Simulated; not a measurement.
AgCl (rock salt), {110} plane, cut in the gap of 1.98 Å between AgCl and AgCl layers, slip along 1/2<110>. One fault in a tilted periodic cell of 8 layers (15.872 Å high, held); atoms relax along the normal alone, which with the held height raises the peaks somewhat. Slip vector 3.968 Å long. k-points: Γ-centred 5×7×2 mesh; occupations: Fermi-Dirac, 0.050 eV; spin polarisation not allowed. Spin-orbit coupling is left out.

Question: Predict the shape of the fault-energy line (peak, inner minima, steepest slope) from PBE run with an electronic-structure code.

Answer: 
- highest fault energy on the line: 78 mJ/m² at 0.50 of the slip
- inner minima (faults that can rest on this line): none on the points computed
- steepest rise (ideal shear stress of rigid slip, from neighbouring points): 0.86 GPa
- pressure of the held cell at the peak: 1.52 GPa
(fraction of slip, γ (mJ/m²)): (0.000, 0); (0.083, 24); (0.167, 52); (0.250, 67); (0.333, 74); (0.417, 77); (0.500, 78); (0.583, 77); (0.667, 74); (0.750, 67); (0.833, 52); (0.917, 24)
